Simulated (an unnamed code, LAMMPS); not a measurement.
Σ57 (445) [1-10] symmetric tilt, annealed from start 1, in Si (diamond structure)

Cell 29.20 × 15.47 × 26.30 Å, Si576, 576 atoms. Prepared with modified Tersoff potential of Kumagai et al. (Si.tersoff.mod) run with LAMMPS: 40 ps at 1250 K, cooling over 40 ps and minimisation with the cell free along the normal, at the potential's lattice parameter; then scaled to the PBE one. 

Method: PBE, support functions at accuracy medium on the grid of 420 eV (PAW; the unnamed code).

Basis: localised support functions (accuracy medium) on a full density matrix. k-points: zone centre alone; occupations: Fermi-Dirac, 0.020 eV; spin polarisation not allowed. Spin-orbit coupling is left out.

Geometry partly relaxed: the largest remaining force component is 0.208 eV/Å.

The energy over the perfect crystal(s), per atom is 74 meV/atom and the boundary energy (mean of two; the reference samples k-space alike but not identically) comes out as 0.76 J/m². The electronic character of the cell is no gap resolved at this smearing. The coordination (neighbours within 2.828 Å) is 0.5 % 3-fold, 96.4 % 4-fold, 3.0 % 5-fold, 0.2 % 6-fold. The Si-Si bonds, mean ± spread is 2.379 ± 0.052 Å and the bond angles, mean ± spread comes out as 109.0° ± 8.4°. The pressure comes out as -0.10 GPa and the cost of the final run is roughly 19 core-minutes, 14 SCF iterations, 12 GiB.
